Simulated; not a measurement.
## Sc (P6₂22, No. 180, 6 atoms in the cell that was run, which is two repeats along c of a 3-atom cell; c below is that of the 3-atom cell; start mp-601273; another form than the element's usual one): properties by level of theory

| level (code) | equilibrium lattice constant a (Å) | lattice parameter c (Å) | bulk modulus (GPa) | cohesive energy (eV/atom) |
|---|---|---|---|---|
| LDA | 3.145 | 7.862 | 56.4 | 4.77 |
| PBEsol | 3.196 | 8.035 | 52.6 | 4.41 |
| r²SCAN | 3.260 | 8.140 | 52.3 | 3.86 |

Caveats: the bulk modulus is −V dP/dV from two relaxed cells at ±2 % in volume (LDA, PBEsol, r²SCAN); the relaxation could not lower the start's symmetry, so the cell can be a saddle point above a distorted one (LDA, PBEsol, r²SCAN). The program's density-functional and Hartree–Fock values are scalar-relativistic unless marked +SOC, with PAW data made under PBE.

The crystal itself was run without spin with r²SCAN; a magnetic state was not tried in these runs.

Computed values are for the static lattice.

A start named mp-… is a Materials Project structure, which need not be a measured phase.

The program is a code for electronic structure.
